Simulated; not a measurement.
Results of PBE-D4 (plane waves, PAW) for brucite Mg(OH)2 (model structure).

Run with plane-wave cutoff 500 eV, 12×12×6 k mesh (along the axes of the cell as run), gaussian smearing 0.02 eV, scalar-relativistic PAW data made under PBE.

Cell (relaxed at this level):

```xyz
5
Lattice="1.5837 -2.7430 0.0000 1.5837 2.7430 0.0000 0.0000 0.0000 4.6735" Properties=species:S:1:pos:R:3 pbc="T T T"
Mg     0.0000     0.0000     0.0000
H      1.5837     0.9143     2.0087
H      1.5837    -0.9143     2.6647
O      1.5837     0.9143     1.0403
O      1.5837    -0.9143     3.6332
```

Task: What does this level give for the band gap?

Result: 
band gap: 4.40 eV (on the SCF k mesh)

Note: a distance lies near a switch of the dispersion term, which can move the cell.

The computed numbers hold no vibrational or temperature effects.

A model structure was made by putting elements into a prototype or built by hand; here it ended with the formula and space group of a phase in our tables.
